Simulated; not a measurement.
Base system: Sr in the fcc (Cu type) structure (space group Fm-3m, No. 225).

```xyz
1
Lattice="0.0000 3.0147 3.0147 3.0147 0.0000 3.0147 3.0147 3.0147 0.0000" Properties=species:S:1:pos:R:3 pbc="T T T"
Sr     0.0000     0.0000     0.0000
```

Cartesian axes are those of the cell as printed.

All numbers come from PBE (PAW; 420 eV plane waves; scalar-relativistic without spin-orbit coupling).

Modification: a free-standing slab of 7 layers (7 atoms, 1 a layer) is cut normal to [111], with 15 Å of vacuum and the in-plane cell held at bulk.

### Question
What does the calculation give for the change of the spacing d23 from its bulk value of 3.481 Å and excess energy per area of both faces after the change?

### Answer
The change of the spacing d23 from its bulk value of 3.481 Å comes out as 0.0 %; the excess energy per area of both faces (slab less bulk energy over the cell's area: twice a surface energy) amounts to 0.7 J/m² (uncertain by up to 0.07 J/m²).

The excess energy carries the mismatch between the slab's and the bulk's meshes. Stability against distortions was not tested.
